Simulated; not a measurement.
Start of a relaxation of (GaN)5/(ZnO)1 wurtzite (10-10) superlattice on GaN:

```
CELL_PARAMETERS angstrom
      3.21813     0.00000     0.00000
      0.00000     5.24372     0.00000
      0.00000     0.00000    16.81663
ATOMIC_POSITIONS crystal
  Ga 0.00000 0.00000 0.00000
  N  0.00000 0.37600 0.00000
  Ga 0.50000 0.50000 0.05524
  N  0.50000 0.87600 0.05524
  Ga 0.50000 0.00000 0.16573
  N  0.50000 0.37600 0.16573
  Ga 0.00000 0.50000 0.22097
  N  0.00000 0.87600 0.22097
  Ga 0.00000 0.00000 0.33145
  N  0.00000 0.37600 0.33145
  Ga 0.50000 0.50000 0.38669
  N  0.50000 0.87600 0.38669
  Ga 0.50000 0.00000 0.49718
  N  0.50000 0.37600 0.49718
  Ga 0.00000 0.50000 0.55242
  N  0.00000 0.87600 0.55242
  Ga 0.00000 0.00000 0.66290
  N  0.00000 0.37600 0.66290
  Ga 0.50000 0.50000 0.71815
  N  0.50000 0.87600 0.71815
  Zn 0.50000 0.00000 0.83051
  O  0.50000 0.37600 0.83051
  Zn 0.00000 0.50000 0.88763
  O  0.00000 0.87600 0.88763
```

The numbers are results of PBE (plane waves to 420 eV, PAW), not measurements. No spin–orbit coupling. Its k-point mesh 7×5×2, Fermi–Dirac width 0.01 eV.

Held fixed: cell quantities a, b, angles; free forces relaxed under 0.02 eV/Å.

Q: What does it relax into, and how much energy is released?

A: The energy falls by 0.215 eV, and the end has space group Pmn2_1, which the start had and the run cannot lower.

```
CELL_PARAMETERS angstrom
      3.21813     0.00000     0.00000
      0.00000     5.24372     0.00000
      0.00000     0.00000    16.81877
ATOMIC_POSITIONS crystal
  Ga 0.00000 0.00446 0.00236
  N  0.00000 0.37410 0.00146
  Ga 0.50000 0.49692 0.05501
  N  0.50000 0.87365 0.05460
  Ga 0.50000 0.99797 0.16582
  N  0.50000 0.37428 0.16619
  Ga 0.00000 0.49701 0.22110
  N  0.00000 0.87398 0.22071
  Ga 0.00000 0.99742 0.33134
  N  0.00000 0.37407 0.33172
  Ga 0.50000 0.49742 0.38681
  N  0.50000 0.87407 0.38643
  Ga 0.50000 0.99701 0.49705
  N  0.50000 0.37398 0.49743
  Ga 0.00000 0.49797 0.55233
  N  0.00000 0.87428 0.55195
  Ga 0.00000 0.99692 0.66313
  N  0.00000 0.37365 0.66354
  Ga 0.50000 0.50446 0.71578
  N  0.50000 0.87410 0.71668
  Zn 0.50000 0.00001 0.82732
  O  0.50000 0.39213 0.82538
  Zn 0.00000 0.50001 0.89082
  O  0.00000 0.89213 0.89277
```
